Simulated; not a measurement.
# SnS2: response to strain

Take SnS$_{2}$ in the CdI2 type structure (space group P-3m1, No. 164; a = 3.669 Å, c = 5.808 Å; layered, stacked along the Cartesian z axis) as the base. Axes: x lies along a and z along c of the hexagonal cell.

Strains are applied to the cell and any free atomic positions relax; under biaxial strain the out-of-plane vector relaxes too.

All numbers come from PBE-D3(BJ), PAW, 420 eV (without spin-orbit coupling), earlier PAW set.

| variant | band gap | width of the top valence band | volume per atom | gap character |
|---|---|---|---|---|
| base | 1.27 eV | 1.57 eV | 22.57 Å³ | indirect, K–Γ (87 % along) → k = (0, 0.400, 1/3) in the run's primitive reciprocal basis |
| biaxial strain −4.92 %, plane normal [001], relaxed out of plane | 1.22 eV | 1.87 eV | 21.17 Å³ | indirect, k = (0, 0.100, 0.167) in the run's primitive reciprocal basis → L–M (17 % along) |
| biaxial strain −4.91 %, plane normal [001], relaxed out of plane | 1.22 eV | 1.87 eV | 21.17 Å³ | indirect, k = (0, 0.100, 0.167) in the run's primitive reciprocal basis → L–M (17 % along) |
| biaxial strain −2.67 %, plane normal [001], relaxed out of plane | 1.38 eV | 1.60 eV | 21.85 Å³ | indirect, k = (0, 0.100, 0.167) in the run's primitive reciprocal basis → L–M (33 % along) |
| biaxial strain +0.57 %, plane normal [001], relaxed out of plane | 1.20 eV | 1.61 eV | 22.71 Å³ | indirect, Γ → k = (0, 0.400, -1/3) in the run's primitive reciprocal basis |
| biaxial strain +1.06 %, plane normal [001], relaxed out of plane | 1.14 eV | 1.64 eV | 22.82 Å³ | indirect, Γ → k = (0, 0.400, -1/3) in the run's primitive reciprocal basis |
| isotropic strain −0.67 % | 1.26 eV | … | 22.12 Å³ | – |
| isotropic strain +0.35 % | 1.27 eV | 1.52 eV | 22.81 Å³ | indirect, K–Γ (87 % along) → L–M (33 % along) |
| uniaxial strain ε_yy = +2.74 % | 1.14 eV | – | 23.19 Å³ | indirect, Γ → k = (0.400, 0, -1/3) in the run's primitive reciprocal basis |
| uniaxial strain ε_zz = +3.53 % | 1.43 eV | 1.24 eV | 23.37 Å³ | indirect, K–Γ (73 % along) → L–M (33 % along) |

Q: Some entries are withheld; estimate them.

A: 
- isotropic strain −0.67 %, width of the top valence band: 1.67 eV

No phonon test of stability was made. k-point labels follow each cell's own Brillouin zone.
